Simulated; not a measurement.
Given:

```xyz
2
Lattice="0.0000 2.6754 2.7217 2.7217 0.0000 2.7217 2.7217 2.6754 0.0000" Properties=species:S:1:pos:R:3 pbc="T T T"
S      4.0826     4.0132     4.0826
Zn     0.0000     0.0000     0.0000
```

No spin polarisation.

Calculations: PBE, no spin-orbit coupling. Γ-centred 10×10×10 mesh, Fermi–Dirac width 0.05 eV.

### Question
Estimate the stress (xx, yy, zz, yz, xz, xy; compression positive).

### Answer
(1.01, 1.69, 1.01, 0.00, 0.00, 0.00) GPa.

### Question
What is the computed hole mass?

### Answer
0.19 mₑ along y, 0.69 mₑ across (at Γ).

### Question
Predict the gap character.

### Answer
Direct at Γ.

The cells carry an imposed strain or load. Masses are band curvatures over ±0.01 Å⁻¹ around the edge. Stability against distortions was not tested. The cell was made from ZnS in the zinc blende structure (space group F-43m, No. 216) by this change: uniaxial strain ε_yy = −1.70 %.
